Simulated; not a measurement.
A computed series for CsPbCl3: response to strain

Take CsPbCl3 in the cubic perovskite structure (space group Pm-3m, No. 221) as the base.

```yaml
crystal:
  lattice:
    - [5.61875, 0.00000, 0.00000]
    - [0.00000, 5.61875, 0.00000]
    - [0.00000, 0.00000, 5.61875]
  atoms:
    - { symbol: Cs, position: [0.00000, 0.00000, 0.00000] }
    - { symbol: Pb, position: [0.50000, 0.50000, 0.50000] }
    - { symbol: Cl, position: [0.50000, 0.00000, 0.50000] }
    - { symbol: Cl, position: [0.00000, 0.50000, 0.50000] }
    - { symbol: Cl, position: [0.50000, 0.50000, 0.00000] }
```

Cartesian axes are those of the cell as printed.

Strains are applied to the cell and any free atomic positions relax; under biaxial strain the out-of-plane vector relaxes too.

The values are results of PBEsol (PAW, without spin-orbit coupling), not measurements.

| biaxial strain, plane normal [111], relaxed out of plane (%) | band gap (eV) |
|---|---|
| -2.5 | 1.69 |
| -2 | 1.72 |
| -1.5 | ? |
| -1 | 1.77 |
| -0.5 | 1.80 |
| 0 | 1.83 |

**Question.** Fit E_g = E₀ + Dε (ε in %) to the rows shown and predict the withheld row.

**Answer.** Least squares on the printed values gives E₀ = 1.83 eV, D = 55.1 meV per % of strain (largest residual 0.00 eV); this predicts 1.75 eV, and the run gives 1.75 eV, in agreement.

With Pb present, leaving out spin-orbit coupling can change the band edges. Stability against distortions was not tested. Many cubic perovskites are stable only at high temperature; tilts and polar distortions were not tested. This is not the structure that CsPbCl3 has at room temperature and ambient pressure.
